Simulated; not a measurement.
A structure of Al-slab on WC-type WC(0001), W-ended-slab (a run towards one local minimum of the spacing) (facing Al atop W, held by symmetry; layers strained to one cell) off equilibrium:

```xyz
11
Lattice="2.8673 0.0000 0.0000 -1.4336 2.4831 0.0000 0.0000 0.0000 36.0300" Properties=species:S:1:pos:R:3 pbc="T T T"
W      0.0000     1.6554     9.0000
C      1.4336     0.8277    10.4200
W      0.0000     1.6554    11.8400
C      1.4336     0.8277    13.2600
W      0.0000     1.6554    14.6800
C      1.4336     0.8277    16.1000
W      0.0000     1.6554    17.5200
Al     0.0000     1.6554    20.0670
Al     0.0000     0.0000    22.3880
Al     1.4336     0.8277    24.7089
Al     0.0000     1.6554    27.0298
```

The numbers are results of PBE+D3(BJ) (plane waves to 420 eV, PAW), not measurements. Spin–orbit coupling is left out. Its k-point mesh 18×18×1, Fermi–Dirac width 0.05 eV. A dipole correction is on.

Problem. What forces act on the atoms (eV/Å, in the order given)?

Solution. 
```tsv
atom	Fx	Fy	Fz
W1	0.000	0.000	0.832
C2	0.000	0.000	-0.746
W3	0.000	0.000	-0.240
C4	0.000	0.000	-0.043
W5	0.000	0.000	0.154
C6	0.000	0.000	0.593
W7	0.000	0.000	-1.252
Al8	0.000	0.000	0.845
Al9	0.000	0.000	-0.016
Al10	0.000	0.000	-0.120
Al11	0.000	0.000	-0.005
```
